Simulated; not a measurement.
```yaml
crystal:
  lattice:
    - [4.19281, 0.00000, 0.00000]
    - [0.00000, 4.19281, 0.00000]
    - [2.09641, -2.09641, 3.14831]
  atoms:
    - { symbol: Cd, position: [0.00000, 0.00000, 0.00000] }
    - { symbol: Se, position: [0.75000, 0.75000, 0.50000] }
```

No spin polarisation.

Computed with PBEsol (plane waves to 420 eV, PAW, scalar-relativistic without spin-orbit coupling). Γ-centred 9×9×9 mesh, Fermi–Dirac width 0.05 eV.

Q: Predict the gap character, in-plane stress, space group and electron mass.

A: 
- Gap character = direct at Γ
- Mean in-plane stress (compression positive) = +1.2 GPa
- Space group = I-4m2 (No. 119)
- Electron mass = 0.060 mₑ out of plane, 0.045 mₑ in plane (at Γ)

The cells carry an imposed strain or load. Effective masses come from finite differences of ±0.01 Å⁻¹. No phonon test of stability was made. The cell was made from CdSe in the zinc blende structure (space group F-43m, No. 216) by this change: biaxial strain −2.50 %, plane normal [001], relaxed out of plane.

The program is a quantum-chemistry and plane-wave code.
